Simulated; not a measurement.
A periodic model of amorphous Al56O84 on silicon (001): the first 72 atoms (Si72) started as the crystal, and the film has two interfaces. The film was packed at random, melted and quenched on the CHGNet potential while the crystal's atoms were held, annealed with the faces free, and all was then relaxed with DFT. O atoms were pushed apart under 1.9 Å during the dynamics, to hinder bonds among them. The hot cell started wider than the set density and was brought back towards it in steps. It is the lowest in DFT energy of 8 quenches. It is a model cell: composition and starting density were chosen by hand. No dispersion term was used. The lateral cell is the crystal's; c was relaxed. The relaxation (PBE, scalar-relativistic without spin-orbit coupling (plane waves to 420 eV, PAW)) ran on the zone centre alone; on a 2×2×1 Γ-centred mesh force components of up to 0.33 eV/Å and stress components of up to 2.8 GPa stay. No test for moments was completed at PBE. It is one small, fast-quenched sample.

```
Al14O21Si18
1.0
   11.60362     0.00000     0.00000
    0.00000    11.60362     0.00000
    0.00000     0.00000    23.47849
Si Al O
72 56 84
Direct
  0.16151   0.13955   0.00883
  0.19388   0.49490   0.01496
  0.11955   0.81594   0.03033
  0.51661   0.18151   0.00286
  0.56010   0.49574   0.03694
  0.55414   0.78682   0.99235
  0.88037   0.15218   0.02294
  0.77122   0.49276   0.02896
  0.91152   0.82997   0.02147
  0.18936   0.98485   0.07098
  0.17053   0.31694   0.05983
  0.17387   0.64967   0.07876
  0.53672   0.01697   0.06638
  0.50683   0.32128   0.07501
  0.50098   0.67038   0.07274
  0.84988   0.98697   0.07654
  0.83925   0.32144   0.07084
  0.83880   0.66366   0.06892
  0.01972   0.99356   0.13104
  0.00893   0.31669   0.12583
  0.00115   0.64417   0.13098
  0.36269   0.99037   0.12263
  0.33359   0.31600   0.12438
  0.34031   0.65456   0.13260
  0.68470   0.00042   0.13461
  0.67671   0.31293   0.13204
  0.67278   0.66760   0.12858
  0.00719   0.15553   0.18984
  0.00177   0.47733   0.18715
  0.01072   0.82097   0.18362
  0.34955   0.15357   0.18424
  0.33984   0.48010   0.18301
  0.34947   0.82637   0.18340
  0.68171   0.15860   0.19647
  0.67669   0.49021   0.18314
  0.67623   0.82945   0.18901
  0.18024   0.15640   0.24025
  0.17316   0.48032   0.23862
  0.18030   0.82918   0.23753
  0.50911   0.15688   0.24919
  0.50818   0.48339   0.23863
  0.50895   0.82182   0.24482
  0.84446   0.15064   0.25580
  0.83669   0.47738   0.24758
  0.84565   0.82350   0.24360
  0.17539   0.99343   0.29786
  0.17081   0.31908   0.29895
  0.18104   0.65441   0.28683
  0.50368   0.98466   0.30429
  0.50825   0.32948   0.30397
  0.52059   0.64717   0.29578
  0.83640   0.97516   0.30995
  0.82974   0.31723   0.31487
  0.85172   0.65357   0.29868
  0.01521   0.98730   0.35847
  0.01204   0.32883   0.36261
  0.02660   0.65375   0.34960
  0.33641   0.00139   0.36020
  0.33520   0.33441   0.35586
  0.34459   0.65610   0.34578
  0.65847   0.92445   0.35962
  0.65366   0.31831   0.37600
  0.68764   0.63088   0.35530
  0.99738   0.15506   0.41513
  0.06059   0.49944   0.41226
  0.07727   0.81777   0.40253
  0.36301   0.17402   0.41464
  0.27362   0.50327   0.40335
  0.28126   0.81949   0.39475
  0.55915   0.18606   0.44277
  0.68626   0.48633   0.43004
  0.61030   0.75572   0.42002
  0.42996   0.66734   0.46797
  0.77978   0.87281   0.90398
  0.64989   0.61494   0.94954
  0.13807   0.44415   0.71843
  0.29748   0.88431   0.79756
  0.67478   0.58065   0.81610
  0.86326   0.44915   0.75284
  0.54310   0.79064   0.87201
  0.53433   0.23792   0.54515
  0.08677   0.00471   0.53534
  0.72139   0.83906   0.77910
  0.92661   0.13669   0.61648
  0.32325   0.44614   0.53367
  0.16062   0.76050   0.49521
  0.31597   0.65574   0.82139
  0.71856   0.21368   0.60146
  0.30020   0.79766   0.91703
  0.03150   0.04612   0.78159
  0.00459   0.15304   0.91822
  0.10636   0.65929   0.92437
  0.32664   0.59850   0.67026
  0.69720   0.31450   0.79753
  0.71684   0.80859   0.64136
  0.91738   0.68460   0.82005
  0.06385   0.38448   0.93300
  0.45410   0.43133   0.62288
  0.40896   0.17911   0.87804
  0.14920   0.31098   0.60749
  0.83915   0.84803   0.53545
  0.54154   0.81337   0.56036
  0.18650   0.04625   0.86615
  0.65845   0.04734   0.82189
  0.83991   0.06513   0.49540
  0.11776   0.72026   0.72784
  0.64359   0.38946   0.93213
  0.51849   0.39456   0.71706
  0.41939   0.83127   0.67501
  0.72759   0.15310   0.91485
  0.98339   0.58928   0.50406
  0.78469   0.42663   0.52528
  0.59927   0.98082   0.46461
  0.47299   0.05570   0.75889
  0.08861   0.32966   0.81597
  0.77454   0.04057   0.72479
  0.70931   0.66033   0.50692
  0.23906   0.19635   0.76248
  0.73097   0.51962   0.63285
  0.58819   0.63006   0.71138
  0.22174   0.19472   0.49169
  0.97554   0.91390   0.65898
  0.31013   0.44271   0.89677
  0.37245   0.01469   0.56068
  0.49434   0.42024   0.82687
  0.38044   0.19287   0.65380
  0.94077   0.40811   0.61900
  0.21159   0.84724   0.61933
  0.99692   0.28755   0.87825
  0.03153   0.02660   0.61054
  0.56887   0.51421   0.76776
  0.80084   0.13850   0.66273
  0.00274   0.26370   0.60663
  0.37654   0.51949   0.83576
  0.83099   0.14663   0.55755
  0.66007   0.70185   0.76872
  0.30210   0.47812   0.96953
  0.60738   0.64197   0.87626
  0.94836   0.99903   0.72141
  0.21578   0.32860   0.53673
  0.86921   0.70270   0.50667
  0.82494   0.55918   0.80477
  0.44299   0.79169   0.94388
  0.01652   0.12428   0.00113
  0.94754   0.95535   0.51061
  0.70870   0.19935   0.84509
  0.27470   0.92316   0.87556
  0.64323   0.42115   0.85735
  0.61846   0.07672   0.74152
  0.54028   0.30710   0.77755
  0.19064   0.58689   0.71122
  0.78193   0.35964   0.60011
  0.33361   0.94336   0.62525
  0.08229   0.53156   0.96820
  0.17814   0.98860   0.78559
  0.40301   0.91894   0.74184
  0.86275   0.85722   0.61450
  0.63290   0.24162   0.95741
  0.23580   0.06704   0.53518
  0.81911   0.80157   0.83788
  0.49614   0.08890   0.83404
  0.48824   0.93983   0.52262
  0.21824   0.35062   0.76473
  0.27611   0.16345   0.83872
  0.08199   0.19069   0.77335
  0.15294   0.86523   0.55103
  0.99466   0.65648   0.87958
  0.93208   0.47363   0.54857
  0.60562   0.89286   0.82236
  0.58937   0.48541   0.66027
  0.49235   0.29470   0.65947
  0.09114   0.43144   0.64624
  0.57315   0.91303   0.02155
  0.88724   0.85475   0.95371
  0.40734   0.77318   0.83643
  0.07635   0.14106   0.47778
  0.45766   0.37460   0.55159
  0.86003   0.48217   0.67668
  0.71229   0.54714   0.55912
  0.42198   0.33413   0.88086
  0.24260   0.66236   0.88825
  0.34092   0.52767   0.47022
  0.73502   0.95687   0.49995
  0.64707   0.81694   0.93159
  0.55264   0.84679   0.63506
  0.02695   0.04872   0.86136
  0.30658   0.77002   0.46548
  0.09972   0.82700   0.67083
  0.86264   0.15045   0.43666
  0.16776   0.78864   0.96156
  0.01367   0.42662   0.76622
  0.43190   0.14391   0.58517
  0.98293   0.71407   0.75589
  0.33180   0.51938   0.59990
  0.44901   0.68538   0.70467
  0.74231   0.88787   0.70687
  0.11682   0.63604   0.52819
  0.76194   0.48579   0.95313
  0.42606   0.14729   0.95200
  0.38759   0.46469   0.69643
  0.23804   0.23568   0.65153
  0.54350   0.48821   0.96215
  0.36631   0.14433   0.72670
  0.70561   0.66218   0.66254
  0.85667   0.16556   0.95007
  0.69466   0.78330   0.56062
  0.16931   0.12251   0.93652
  0.22993   0.75133   0.77787
  0.16784   0.40889   0.87492
  0.72132   0.01218   0.89453
  0.30126   0.73942   0.64221
  0.48374   0.68518   0.53688
```

Bonds are counted up to Si-Si 2.60 Å, Si-Al 2.55 Å, Si-O 2.12 Å, Al-Al 2.66 Å, Al-O 2.40 Å, O-O 1.58 Å. Two cations that share two anions don't count as bonded, nor two that share one unless they lie closer than Si-Si 2.38 Å, Si-Al 2.48 Å, Al-Al 2.59 Å. Bonds from atoms of the crystal to atoms of the film: 20 Si-O, 4 Si-Al.

At PBE the highest filled and lowest empty level of the cell lie 0.15 eV apart on a 2×2×1 Γ-centred mesh and 0.42 eV at the zone centre alone. Single points at the zone centre follow on the same geometry (r2SCAN at 500 eV; exact exchange cut at the cell's faces). Shares are charges in the atoms' smoothed Voronoi cells, summed over 1 Å slices within the crystal's planes.

Q: What gap do r2SCAN and HSE06 give at the zone centre, and where do the two edge levels lie?

A: 
```
functional  gap at the zone centre (eV)  share of the highest filled level in the crystal's slices  share of the lowest empty level there
----------  ---------------------------  ---------------------------------------------------------  -------------------------------------
PBE                                0.42                                                       0.77                                   0.87
r2SCAN                             0.47                                                       0.78                                   0.87
HSE06                              0.71                                                       0.80                                   0.88
```
At HSE06 the highest filled level lies in the crystal and the lowest empty one in the crystal. With both there, this is a gap of the thin crystal layer with its faces, not of the bulk crystal.
